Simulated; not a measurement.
Start from Mg in the hcp (Mg type) structure (space group P6_3/mmc, No. 194; a = 3.1952 Å, c = 5.1966 Å; relaxed with 0.1 eV smearing). Axes: x lies along a and z along c of the hexagonal cell.

All numbers come from Kohn–Sham DFT with the PBE functional, run with PAW and 420 eV plane waves, no SOC.

Base values:

- Shortest interatomic distance = 3.187 Å
- Band gap = zero

One thing is altered: a pure shear with ε_xz = ε_zx = 0.0200, atoms relaxed at fixed cell.

Problem. How does this affect the stress, energy relative to the base, shortest interatomic distance and band gap?

Solution. The stress (xx, yy, zz, yz, xz, xy; compression positive) is (0.0, 0.0, 0.1, 0.0, -0.7, 0.0) GPa; the energy rises by 2.0 meV/atom; the shortest interatomic distance falls by 0.050 Å to 3.137 Å; the band gap stays zero.

The cells carry an imposed strain or load. No phonon test of stability was made.
